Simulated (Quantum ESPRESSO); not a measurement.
A working Quantum ESPRESSO input for ZrNiF6 (Fm-3m, 8 atoms in the cell) (DFT, PBEsol, plane waves, PseudoDojo standard norm-conserving (PBESOL) pseudopotentials):

```fortran
&CONTROL
 calculation = 'scf',
 prefix = 'zrnif6',
 outdir = './tmp/',
 pseudo_dir = './',
 tprnfor = .true.,
 tstress = .true.,
/
&SYSTEM
 ibrav = 0,
 nat = 8,
 ntyp = 3,
 ecutwfc = 100,
 occupations = 'smearing',
 smearing = 'cold',
 degauss = 0.0147,
 nspin = 2,
 starting_magnetization(2) = 0.111,
/
&ELECTRONS
 conv_thr = 1.0d-10,
 mixing_beta = 0.3,
/
ATOMIC_SPECIES
Zr    91.2240  Zr.upf
Ni    58.6934  Ni.upf
F     18.9984  F.upf
CELL_PARAMETERS {angstrom}
   0.000000000     3.944017000     3.944017000
   3.944017000     0.000000000     3.944017000
   3.944017000     3.944017000     0.000000000
ATOMIC_POSITIONS {crystal}
Zr    0.000000000    0.000000000    0.000000000
Ni    0.500000000    0.500000000    0.500000000
F     0.748230000    0.251770000    0.251770000
F     0.251770000    0.748230000    0.748230000
F     0.251770000    0.748230000    0.251770000
F     0.748230000    0.251770000    0.748230000
F     0.251770000    0.251770000    0.748230000
F     0.748230000    0.748230000    0.251770000
K_POINTS {automatic}
4 4 4  0 0 0
```

The run converged in 14 iterations: free energy E − TS -9958.0897 eV; top of the valence band (on the code's own zero) 3.59 eV; gap on the k-point mesh 1.47 eV; pressure 3.23 GPa; largest force (vector length) 0.207 eV/Å; size of the cell's spin moment 2.00 μB. Each of these slips is then made, one at a time:

(1)
```diff
-CELL_PARAMETERS {angstrom}
-   0.000000000     3.944017000     3.944017000
-   3.944017000     0.000000000     3.944017000
-   3.944017000     3.944017000     0.000000000
+CELL_PARAMETERS {bohr}
+   0.000000000     3.944017159     3.944017159
+   3.944017159     0.000000000     3.944017159
+   3.944017159     3.944017159     0.000000000
```

(2)
```diff
-F     0.748230000    0.251770000    0.251770000
-F     0.251770000    0.748230000    0.748230000
-F     0.251770000    0.748230000    0.251770000
-F     0.748230000    0.251770000    0.748230000
-F     0.251770000    0.251770000    0.748230000
-F     0.748230000    0.748230000    0.251770000
+F     0.748000000    0.252000000    0.252000000
+F     0.252000000    0.748000000    0.748000000
+F     0.252000000    0.748000000    0.252000000
+F     0.748000000    0.252000000    0.748000000
+F     0.252000000    0.252000000    0.748000000
+F     0.748000000    0.748000000    0.252000000
```

(3)
```diff
+ tot_charge = 1,
```

### Question
What happens in each case?

### Answer

(1) Cell lengths in the wrong unit (bohr against Å). The run converged in 15 iterations without an error; against the sound input the free energy rises by 77.1 eV/atom, the pressure goes from 3.23 to 8426 GPa, the largest force goes from 0.207 to 4.110 eV/Å, no clean gap remains on the mesh (levels overlap or are partly filled), against 1.47 eV before and the size of the net moment goes from 0.25 to 0.00 μB/atom.

(2) Positions rounded to three decimals, which here keeps the full symmetry and only shifts the F atoms slightly. The run converged in 14 iterations without an error; against the sound input the free energy hardly moves (within 1 meV/atom), the pressure goes from 3.23 to 3.11 GPa, the largest force goes from 0.207 to 0.147 eV/Å, the gap on the mesh hardly changes (1.470 to 1.473 eV) and the size of the net moment stays at 0.25 μB/atom. The log holds warnings of a kind that the sound input gives too, so they are no sign of the slip: “WARNING: integrated charge=    72.00059290, expected=    72.00000000” and “WARNING: integrated charge=    72.00032312, expected=    72.00000000”.

(3) An unintended net charge, which the code balances by a uniform background (so the pressure is not that of a real crystal). The run converged in 16 iterations without an error; against the sound input the pressure goes from 3.23 to -13.63 GPa, the largest force goes from 0.207 to 1.332 eV/Å, no clean gap remains on the mesh (levels overlap or are partly filled), against 1.47 eV before and the size of the net moment goes from 0.25 to 0.38 μB/atom.

The starting cell comes from a database of computed structures (which also holds hypothetical and non-ambient phases and stackings), without a prior relaxation at this level. Its lattice was rescaled by a random factor within 2.5 % of one. With one magnetic atom in the cell only a parallel order is possible. In the base run, with a pressure of about 3 GPa the cell is away from its equilibrium volume at this level.

Left out of this page: 3 runs of the series outside the window shown, repeating another row's setting, or not comparable.
